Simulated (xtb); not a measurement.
xtb 6.7.1, GFN1-xTB: Nb(O)(NMe2)2(NEt2) (CC[N](CC)[Nb](=[O])([N](C)C)[N](C)C), 35 atoms. The geometry is a generated start, not checked to be a minimum at this level.

- run flags: --grad
- method: GFN1-xTB
- --acc: 1 (default)
- --etemp (K): 300 (default)
- basis functions: 102
- valence electrons: 80

Charge 0 and multiplicity 1 are set for this test and not shown to be the ground state.

One run each on 1 thread. Values of broydamp tried: 0.02, 0.05, 0.1, 0.2, 0.4 (default), 0.6, 0.8, 1.

**Question.** How does the count of SCC iterations change with broydamp, and where is it least?

**Answer.** Fewest SCC iterations, within one of each other: 0.2 with 13, 0.4 (default) with 14, 0.6 with 13, 0.8 with 13. The count rises to 29 at 0.02. All converge to one solution.

```csv
broydamp,SCC iterations,end
0.02,29,same solution
0.05,21,same solution
0.1,19,same solution
0.2,13,same solution
0.4 (default),14,same solution
0.6,13,same solution
0.8,13,same solution
1,15,same solution
```
